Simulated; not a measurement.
We consider antifluorite K2S, described by PBEsol (plane waves, PAW).

Numerical settings: plane-wave cutoff 520 eV, 8×8×8 k mesh, perturbation theory, scalar-relativistic PAW data made under PBE.

The cell has the measured lattice: a = b = c = 7.3910 Å, α = β = γ = 90.00°.

What does this level give for the electronic dielectric constant ε∞ and dielectric constant ε0 (ions relaxed)?


* **electronic dielectric constant ε∞**: 3.16
* **dielectric constant ε0 (ions relaxed)**: 6.39

Note: the cell isn't this level's own, so it is under some stress, which shifts stiffness and frequencies.
